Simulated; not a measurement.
# By hand: energy of the reaction between neutral defects in BaSrTi2O6 (Fm-3m)

Consider the energy of the reaction between neutral defects in BaSrTi2O6 (Fm-3m). Reaction: cell B → cell A + 4 BaSrTi2O6 (Fm-3m). A negative value means that the right-hand side lies lower.

A: a supercell of 40 sites of BaSrTi2O6 (Fm-3m) with one empty O site amid 2 Ti; Mg on a Ti site (5 O at 1.95–2.06 Å); the closest two of these centres are 2.1 Å apart; the host is a structure built by hand that this text hasn't matched to a measured one; spin state with PBE: run without spin.

B: a supercell of 80 sites of BaSrTi2O6 (Fm-3m) with one empty O site amid 2 Ti; Mg on a Ti site (6 O at 2.07–2.10 Å); the closest two of these centres are 9.1 Å apart; the host is a structure built by hand that this text hasn't matched to a measured one; spin state with PBE: run without spin.

Setting: static, neutral cells (PAW) whose structures rest at the PBE level. The program runs with its default PAW set. Other levels take these structures. The lattices are those relaxed with PBE, so at other levels the solids can be strained, which adds to the spread. Larger cells are relaxed from a start prepared with the learned potential CHGNet, on a coarser mesh till forces fall under 0.03 eV/Å, which some starts already meet. A dispersion term (D3(BJ), or D4 for r2SCAN) was computed beside these levels and is taken off wherever the name lacks it. The PAW files were made for PBE and serve at the other functionals too. Space groups of crystals are read within 0.01 Å. Spin-orbit coupling is left out. Cell A has symmetry Cmm2 within 0.02 Å and got no random move, so less symmetric positions, which may lie lower, weren't tried. Cell B has symmetry P2 within 0.02 Å and got no random move, so less symmetric positions, which may lie lower, weren't tried.

Total energies of the cells in eV, at zero smearing width. They compare only within one column; the weights balance every element.

```csv
cell,atoms,weight,r2SCAN,PBE+D3(BJ)
A: BaSrTi2O6:Mg_Ti + V_O,39,+1,-70683.49366,-70519.49853
B: BaSrTi2O6:Mg_Ti + V_O,79,−1,-142516.68769,-142185.46860
BaSrTi2O6 (Fm-3m),40,+1,-71833.64100,-71666.37012
```

r2SCAN: (-70683.49366) − (-142516.68769) + (-71833.64100) = -0.447 eV.

PBE+D3(BJ): (-70519.49853) − (-142185.46860) + (-71666.37012) = -0.400 eV.

What follows from the r2SCAN value: Per mole of the reaction as written, -0.447 eV × 96.485 = -43.1 kJ.
